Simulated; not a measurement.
Input:

```
Mg3Sb2
1.0
    4.58954     0.00000     0.00000
   -2.29477     3.97466     0.00000
    0.00000     0.00000     7.32585
Sb Mg
2 3
Cartesian
  0.00000   2.64977   1.65716
  2.29477   1.32489   5.66869
  0.00000   0.00000   0.00000
  0.00000   2.64977   4.62691
  2.29477   1.32489   2.69893
```

A single point on Mg3Sb2 with a change (uniaxial stress, 0.5 GPa tension along z), its geometry relaxed with PBE.

Method: PBE/PAW, noncollinear with spin-orbit coupling. Settings: 12×12×7 k-points, 0.05 eV Fermi–Dirac smearing.

**Question.** Predict the band gap.

**Answer.** 0.07 eV, between levels on the k-mesh; the true band minimum can lie between mesh points and make it smaller.

**Question.** What is the computed smallest direct gap?

**Answer.** 0.92 eV.

**Question.** What is the computed gap character?

**Answer.** Indirect, Γ → k = (0, 0.417, 0.286) in the run's primitive reciprocal basis.

Single points use the geometry relaxed with PBE. Load acts through the strain it causes; cell and atoms are relaxed under it. Beyond what the load breaks, stability against distortions was not tested. The cell was made from Mg3Sb2 (space group P-3m1, No. 164) by this change: uniaxial stress, 0.5 GPa tension along z. A zero or small gap of Mg3Sb2 can be the functional's error rather than a property of the material.
